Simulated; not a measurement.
## How the band gap of corundum Ga₂O₃ (metastable phase) moves with the method

No measured value is used here.

```json
[
 {"level (code)": "LDA+SOC", "value (eV)": "2.81 (indirect)", "cell (Å³/atom)": "9.61"},
 {"level (code)": "BLYP", "value (eV)": "2.97 (indirect)", "cell (Å³/atom)": "9.61"},
 {"level (code)": "PBE+SOC", "value (eV)": "…", "cell (Å³/atom)": "9.61"},
 {"level (code)": "PBEsol+SOC", "value (eV)": "2.80 (indirect)", "cell (Å³/atom)": "9.61"},
 {"level (code)": "RPBE", "value (eV)": "2.96 (indirect)", "cell (Å³/atom)": "9.61"},
 {"level (code)": "PBE-D3(BJ)", "value (eV)": "2.60", "cell (Å³/atom)": "9.89"},
 {"level (code)": "rVV10", "value (eV)": "2.17", "cell (Å³/atom)": "10.19"},
 {"level (code)": "r²SCAN+SOC", "value (eV)": "…", "cell (Å³/atom)": "9.61"},
 {"level (code)": "B3LYP (VWN-RPA form)", "value (eV)": "4.96 (indirect)", "cell (Å³/atom)": "9.61"},
 {"level (code)": "dielectric-dependent PBE hybrid", "value (eV)": "…", "cell (Å³/atom)": "9.61"},
 {"level (code)": "Hartree–Fock", "value (eV)": "13.94 (indirect)", "cell (Å³/atom)": "9.61"}
]
```

Problem. What belongs in the gaps?

Solution. 
- PBE+SOC, value (eV): 2.88 (indirect)
- r²SCAN+SOC, value (eV): 3.58 (indirect)
- dielectric-dependent PBE hybrid, value (eV): 5.17 (indirect)

Computed values are for a static lattice. Spin–orbit coupling is included only where a level's name says +SOC; with heavier elements it mostly lowers gaps and can invert bands.  The dielectric-dependent PBE hybrid took an exact-exchange fraction of 0.231 (1/ε∞ as computed). PBE-D3(BJ), rVV10: the gap is read on the k mesh or supercell of the run alone and can be too large. Values are at the measured cell (atoms relaxed with PBEsol); PBE-D3(BJ) at the level's own equilibrium cell; rVV10 at the level's own relaxed cell. Cutoffs and k meshes differ between the levels. The program's density-functional and Hartree–Fock values are scalar-relativistic unless marked +SOC, with PAW data made under PBE.
